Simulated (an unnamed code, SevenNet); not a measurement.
L1₀ (CuAu-type) CuAu: properties by level of theory

Reference values: lattice constant a 2.8 Å (measured, temperature not stated, not corrected to a static lattice; as tabulated in Nepal et al. (2019), arXiv:1905.09348); lattice parameter c 3.67 Å (measured, temperature not stated, not corrected to a static lattice; as tabulated in Mehl et al. (2016), arXiv:1607.02532).

```
level (code)     lattice parameter a (Å)  lattice parameter c (Å)  elastic constant C11 (GPa)  elastic constant C44 (GPa)  polycrystal shear modulus (GPa)
---------------  -----------------------  -----------------------  --------------------------  --------------------------  -------------------------------
SevenNet-l3i5                      2.869                    3.646                         174                        50.7                             30.7
LDA (unnamed code)                       2.787                    3.547                         227                        76.3                             40.0
PBE (unnamed code)                       2.863                    3.661                         162                        58.9                             28.8
PBEsol (unnamed code)                    2.810                    3.599                         207                        71.7                             38.2
r²SCAN (unnamed code)                    2.847                    3.586                         174                        65.5                             28.7
HSE06 (unnamed code)                     2.896                    3.533                         182                        77.1                             44.5
```

Differences from the reference values (errors of the level alone only where the reference is corrected to a static lattice):

```tsv
level	lattice constant a (%)	lattice parameter c (%)
SevenNet-l3i5	+2.46	-0.65
LDA	-0.46	-3.35
PBE	+2.25	-0.25
PBEsol	+0.36	-1.93
r²SCAN	+1.68	-2.29
HSE06	+3.43	-3.73
```

Nearest: lattice constant a, not ranked (reference at room or unstated temperature); lattice parameter c, not ranked (reference at room or unstated temperature).

Machine-learned potentials (SevenNet-l3i5) are trained on DFT data: a solid inside that data is no test of them.

Caveats: exact exchange on metals is sensitive to the k mesh and can open a false gap (HSE06); hybrids on metals are sensitive to the k mesh (HSE06). The unnamed code's density-functional and Hartree–Fock values are scalar-relativistic unless marked +SOC, with PAW data made under PBE.

Differences are worked out from the printed values.

The computed numbers hold no vibrational or temperature effects.

The unnamed code is a first-principles code.
